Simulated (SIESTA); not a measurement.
Input and output of a self-consistent single point for a (001) slab of LiCl (cut from a parent of space group no. 225; 8 atoms in the cell) (SIESTA).

Computed with GGA PBEsol, numerical atomic orbitals TZP, PseudoDojo PBEsol standard norm-conserving potentials (rewritten from UPF to PSML) (SIESTA).

```
LiCl
1.0
    3.64543     0.00000     0.00000
   -3.64543     3.64543     0.00000
    0.00000     0.00000    21.73310
Cl Li
4 4
Direct
  0.00000   0.50000   0.44070
  0.00000   0.00000   0.32209
  0.00000   0.50000   0.67791
  0.00000   0.00000   0.55930
  0.00000   0.00000   0.44070
  0.00000   0.50000   0.32209
  0.00000   0.00000   0.67791
  0.00000   0.50000   0.55930
```

Reference input (self-consistent single point, DFT, GGA PBEsol, numerical atomic orbitals TZP, PseudoDojo PBEsol standard norm-conserving potentials (rewritten from UPF to PSML)): XC.functional = GGA; XC.authors = PBEsol; potentials = PseudoDojo PBEsol standard; PAO.BasisSize = TZP; PAO.EnergyShift = 0.01 Ry; MeshCutoff = 400 Ry; kgrid.MonkhorstPack = 4 4 1; OccupationFunction = FD; ElectronicTemperature = 50 meV; PAO.Polarization.NonPerturbative = true; MaxSCFIterations = 150; SCF.Mixer.Method = Pulay. This run's input differs from it in these lines:

```diff
@@ -35,4 +35,4 @@
 %block kgrid.MonkhorstPack
-    4   0   0  0.0
-    0   4   0  0.0
+    5   0   0  0.0
+    0   5   0  0.0
     0   0   1  0.0
```

Log, with long lists cut:

```
        iscf     Eharris(eV)        E_KS(eV)     FreeEng(eV)     dDmax    Ef(eV) dHmax(eV)
   scf:    1    -2575.352063    -2571.607715    -2571.607715  1.573416 -5.816970  2.486453
   scf:    2    -2571.942237    -2571.798240    -2571.798240  0.043536 -5.614972  1.225918
   scf:    3    -2571.878925    -2571.853458    -2571.853458  0.046274 -5.446577  0.324367
   scf:    4    -2571.856212    -2571.856155    -2571.856155  0.023196 -5.370509  0.112390
   scf:    5    -2571.857877    -2571.857331    -2571.857331  0.008862 -5.354649  0.048864
   [... 3 lines left out ...]
   scf:    9    -2571.857654    -2571.857654    -2571.857654  0.000026 -5.363784  0.000511
   scf:   10    -2571.857654    -2571.857654    -2571.857654  0.000042 -5.363851  0.000159
   scf:   11    -2571.857654    -2571.857654    -2571.857654  0.000018 -5.363895  0.000104
   scf:   12    -2571.857654    -2571.857654    -2571.857654  0.000005 -5.363910  0.000067
SCF Convergence by DM+H criterion
max |DM_out - DM_in|         :     0.0000054255
max |H_out - H_in|      (eV) :     0.0000669389
SCF cycle converged after 12 iterations

Using DM_out to compute the final energy and forces

siesta: E_KS(eV) =            -2571.8577

siesta: E_KS - E_eggbox =     -2571.8577

siesta: Atomic forces (eV/Ang):
     1    0.000000   -0.000000   -0.014778
     2   -0.000000   -0.000000   -0.124257
     3    0.000000    0.000000    0.124257
     4    0.000000   -0.000000    0.014778
     5   -0.000000    0.000000   -0.057610
     6    0.000000   -0.000000    0.347508
     7   -0.000000    0.000000   -0.347508
     8   -0.000000   -0.000000    0.057610
   Tot    0.000000    0.000000   -0.000000
   Max    0.347508
   Res    0.107911    sqrt( Sum f_i^2 / 3N )
   Max    0.347508    constrained

   [... lines left out ...]
siesta: FreeEng =     -2571.857654
   [... lines left out ...]

siesta: Cell volume =        288.814931 Ang**3

siesta: Pressure (static):
siesta:                Solid            Molecule  Units
siesta:          -0.00008883         -0.00006947  Ry/Bohr**3
siesta:          -0.00815582         -0.00637864  eV/Ang**3
siesta:         -13.06706907        -10.21970961  kBar

siesta: Electric dipole (a.u.)  =   -0.000000   -0.000000   -0.000000
siesta: Electric dipole (Debye) =   -0.000000   -0.000000   -0.000000
```

The run converged in 12 iterations. Against the reference run the free energy falls by 1.1 meV/atom, the largest force stays at 0.348 eV/Å and the gap on the mesh hardly changes (5.759 to 5.766 eV).

The starting cell has typed, rounded lattice constants, without a prior relaxation at this level. The slab is cut from that crystal, and its faces are unrelaxed. Its lattice was rescaled by up to half a per cent. Spin polarisation is off, as suits a closed-shell ionic slab with a wide gap; a gap of a slab can lie between surface states. Values carry the incompleteness of an atom-centred basis.

Cost on one core of a shared machine: roughly 60 s.
